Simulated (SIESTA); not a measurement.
SIESTA run on CaSe (Fm-3m, 2 atoms in the cell): self-consistent single point.

Computed with GGA PBE, numerical atomic orbitals DZP, PseudoDojo PBE standard norm-conserving potentials (rewritten from UPF to PSML) (SIESTA).

```
CELL_PARAMETERS angstrom
      0.00000     2.97480     2.97480
      2.97480     0.00000     2.97480
      2.97480     2.97480     0.00000
ATOMIC_POSITIONS crystal
  Ca 0.00000 0.00000 0.00000
  Se 0.50000 0.50000 0.50000
```

Reference input (self-consistent single point, DFT, GGA PBE, numerical atomic orbitals DZP, PseudoDojo PBE standard norm-conserving potentials (rewritten from UPF to PSML)): XC.functional = GGA; XC.authors = PBE; potentials = PseudoDojo PBE standard; PAO.BasisSize = DZP; PAO.EnergyShift = 0.01 Ry; MeshCutoff = 300 Ry; kgrid.MonkhorstPack = 7 7 7; OccupationFunction = FD; ElectronicTemperature = 0.05 eV; MaxSCFIterations = 150; SCF.Mixer.Method = Pulay; SCF.Mixer.Weight = 0.25. This run's input differs from it in these lines:

```diff
@@ -33,3 +33,3 @@
 OccupationFunction           FD
-ElectronicTemperature        0.05 eV
+ElectronicTemperature        1.0 eV
```

Output, abridged:

```
        iscf     Eharris(eV)        E_KS(eV)     FreeEng(eV)     dDmax    Ef(eV) dHmax(eV)
   scf:    1    -4350.493654    -4352.370975    -4353.545434  1.324032 -3.303742  2.941029
   scf:    2    -4352.446462    -4352.414004    -4353.637957  0.041297 -3.209554  1.885874
   scf:    3    -4352.383528    -4352.405835    -4353.684187  0.055908 -3.106093  0.450718
   scf:    4    -4352.428469    -4352.417524    -4353.686910  0.020836 -3.111816  0.027537
   scf:    5    -4352.416612    -4352.417089    -4353.686848  0.005346 -3.101281  0.078109
   scf:    6    -4352.418661    -4352.417885    -4353.686933  0.003508 -3.104296  0.001480
   scf:    7    -4352.417991    -4352.417938    -4353.686933  0.000087 -3.104283  0.000235
SCF Convergence by DM+H criterion
max |DM_out - DM_in|         :     0.0000873276
max |H_out - H_in|      (eV) :     0.0002347878
SCF cycle converged after 7 iterations

Using DM_out to compute the final energy and forces

siesta: E_KS(eV) =            -4352.4179

siesta: E_KS - E_eggbox =     -4352.4179

siesta: Atomic forces (eV/Ang):
     1   -0.000000   -0.000000   -0.000000
     2    0.000000    0.000000   -0.000000
   Tot    0.000000    0.000000   -0.000000
   Max    0.000000
   Res    0.000000    sqrt( Sum f_i^2 / 3N )
   Max    0.000000    constrained

Stress tensor Voigt[x,y,z,yz,xz,xy] (kbar):      -74.58      -74.58      -74.58       -1.16       -1.16       -1.16
(Free)E + p*V (eV/cell)    -4351.2361
Target enthalpy (eV/cell)    -4353.6869

siesta: Program's energy decomposition (eV):
siesta: FreeEng =     -4353.686933

   [... lines left out ...]
siesta:    -0.046549   -0.000725   -0.000725
siesta:    -0.000725   -0.046549   -0.000725
siesta:    -0.000725   -0.000725   -0.046549

siesta: Cell volume =         52.650599 Ang**3

siesta: Pressure (static):
siesta:                Solid            Molecule  Units
siesta:           0.00050698          0.00050698  Ry/Bohr**3
siesta:           0.04654888          0.04654888  eV/Ang**3
siesta:          74.57952614         74.57952695  kBar
```

The run converged in 7 iterations. Against the reference run the free energy drops by 153 meV/atom, the pressure goes from 5.68 to 7.46 GPa and the gap on the mesh goes from 3.101 to 3.152 eV.

The starting cell has typed, rounded lattice constants, without a prior relaxation at this level. Its lattice was rescaled by up to half a per cent. Values carry the incompleteness of an atom-centred basis. The basis of the alkali or alkaline-earth atoms may lack their empty d shell, which can raise the gap. With a pressure of about 7 GPa the cell is away from its equilibrium volume at this level.
